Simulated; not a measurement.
Start from Ca in the fcc (Cu type) structure (space group Fm-3m, No. 225; relaxed with 0.1 eV smearing).

```xyz
1
Lattice="0.0000 2.7843 2.7843 2.7843 0.0000 2.7843 2.7843 2.7843 0.0000" Properties=species:S:1:pos:R:3 pbc="T T T"
Ca     0.0000     0.0000     0.0000
```

Cartesian axes are those of the cell as printed.

The values are results of DFT with r2SCAN, PAW potentials and a 500 eV plane-wave cutoff, no spin-orbit coupling, earlier PAW set, not measurements.

Now apply this change: the cell is scaled by 1.0280 in all directions; the atoms relax in the strained cell.

**Question.** Predict the stress tensor and what it implies for the stiffness.

**Answer.** Stress of the strained cell less that of the base (GPa, compression positive):
```
   -1.3     0.0     0.0
    0.0    -1.3     0.0
    0.0     0.0    -1.3
```

Then B = −ΔP/(ΔV/V₀) with ΔV/V₀ = 0.0864 gives secant stiffness values (nonlinear terms included at this strain): B ≈ 15 GPa.

As a check, the harmonic strain energy −½ V₀ Δσ:ε is 15 meV/atom; the computed energy rise is 16 meV/atom.

No phonon test of stability was made.
